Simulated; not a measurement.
# Co2Si (Pnma, No. 62)

Method: r²SCAN (plane waves, PAW).

Settings: plane-wave cutoff 500 eV, 8×10×6 k mesh (along the axes of the cell as run), Fermi–Dirac smearing 0.05 eV, spin-polarised start, scalar-relativistic PAW data made under PBE.

Cell (relaxed at this level):

```yaml
crystal:
  lattice:
    - [4.85210, 0.00000, 0.00000]
    - [0.00000, 3.70439, 0.00000]
    - [0.00000, 0.00000, 6.96643]
  atoms:
    - { symbol: Co, position: [0.82735, 0.75000, 0.56335] }
    - { symbol: Co, position: [0.17265, 0.25000, 0.43665] }
    - { symbol: Co, position: [0.67265, 0.25000, 0.06335] }
    - { symbol: Co, position: [0.32735, 0.75000, 0.93665] }
    - { symbol: Co, position: [0.53535, 0.25000, 0.72104] }
    - { symbol: Co, position: [0.46465, 0.75000, 0.27896] }
    - { symbol: Co, position: [0.96465, 0.75000, 0.22104] }
    - { symbol: Co, position: [0.03535, 0.25000, 0.77896] }
    - { symbol: Si, position: [0.20102, 0.25000, 0.10389] }
    - { symbol: Si, position: [0.79898, 0.75000, 0.89611] }
    - { symbol: Si, position: [0.29898, 0.75000, 0.60389] }
    - { symbol: Si, position: [0.70102, 0.25000, 0.39611] }
```

For Co2Si (Pnma, No. 62), the band gap is none.

Note: the cell and the metallic state are for ferromagnetic order (Co moments of 0.66 and 1.07 μB on the two kinds of site), which was assumed, not searched for or taken from measurement.

The computed numbers hold no vibrational or temperature effects.
